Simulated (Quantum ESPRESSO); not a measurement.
Convergence study of the k-point mesh for KCl (I4mm, 2 atoms in the cell)

```
CELL_PARAMETERS angstrom
      2.21718    -2.21718     3.13557
      2.21718     2.21718     3.13557
     -2.21718    -2.21718     3.13557
ATOMIC_POSITIONS crystal
  K  0.01595 0.99203 0.99203
  Cl 0.00000 0.50000 0.50000
```

Method of the run: PBE, SSSP 1.1.2 efficiency (PBE) pseudopotentials (plane waves; Quantum ESPRESSO).

Base settings: ecutwfc = 50 Ry; ecutrho = 400 Ry; occupations = smearing; smearing = fd; degauss = 0.00147 Ry; potentials = {K: K.pbe-spn-kjpaw_psl.1.0.0.UPF, Cl: cl_pbe_v1.4.uspp.F.UPF}; K_POINTS = automatic 3 3 3 0 0 0; conv_thr = 1e-10 Ry.

The second cell is the first with its lattice scaled by 0.98.

Only quantities that move along the ladder and can be compared are tabulated.

The count of work is k-points × plane waves × bands × iterations; it is no time. 

The starting cell has typed, rounded lattice constants, without a prior relaxation at this level. Its lattice was rescaled by up to half a per cent. One atom was moved a little off its site on purpose.

Steps (K_POINTS): automatic 2 2 2 0 0 0; automatic 3 3 3 0 0 0; automatic 4 4 4 0 0 0; automatic 5 5 5 0 0 0; automatic 6 6 6 0 0 0; automatic 7 7 7 0 0 0; automatic 8 8 8 0 0 0; automatic 9 9 9 0 0 0; automatic 10 10 10 0 0 0; automatic 11 11 11 0 0 0; automatic 12 12 12 0 0 0; automatic 13 13 13 0 0 0; automatic 16 16 16 0 0 0; automatic 20 20 20 0 0 0.

Q: What is the coarsest K_POINTS that holds the energy of the compressed cell less the first within 0.5 meV/atom of the last step, with all finer ones?

A: automatic 3 3 3 0 0 0, at 0.0068 of the last step's count of work; the step before is off by 4.8 meV/atom.

Q: What is the coarsest K_POINTS that holds the free energy within 1 meV/atom of the last step, with all finer ones?

A: automatic 4 4 4 0 0 0, at 0.015 of the last step's count of work; the step before is off by 1.6 meV/atom.

```tsv
K_POINTS	free energy less the last step's (meV/atom)	energy of the compressed cell less the first (meV/atom)	pressure (GPa)	gap on the mesh (eV)	count of work / last
automatic 2 2 2 0 0 0	36.35	23.59	1.27	5.192	0.0038
automatic 3 3 3 0 0 0	1.58	19.09	0.89	5.224	0.0068
automatic 4 4 4 0 0 0	0.09	18.82	0.87	5.226	0.015
automatic 5 5 5 0 0 0	0.02	18.76	0.87	5.226	0.023
automatic 6 6 6 0 0 0	0.02	18.76	0.87	5.226	0.039
automatic 7 7 7 0 0 0	0.00	18.77	0.87	5.226	0.055
automatic 8 8 8 0 0 0	0.01	18.75	0.87	5.226	0.081
automatic 9 9 9 0 0 0	0.01	18.76	0.87	5.226	0.11
automatic 10 10 10 0 0 0	0.00	18.77	0.87	5.226	0.15
automatic 11 11 11 0 0 0	0.01	18.76	0.87	5.226	0.18
automatic 12 12 12 0 0 0	0.00	18.76	0.87	5.226	0.24
automatic 13 13 13 0 0 0	0.00	18.77	0.87	5.226	0.29
automatic 16 16 16 0 0 0	0.00	18.76	0.87	5.226	0.53
automatic 20 20 20 0 0 0	0.00	18.77	0.87	5.226	1.0
```

The energy difference between the two cells stays within 1 meV/atom of the last step's from automatic 3 3 3 0 0 0 on, the total only from automatic 4 4 4 0 0 0 on: much of the error is common to both cells and cancels.
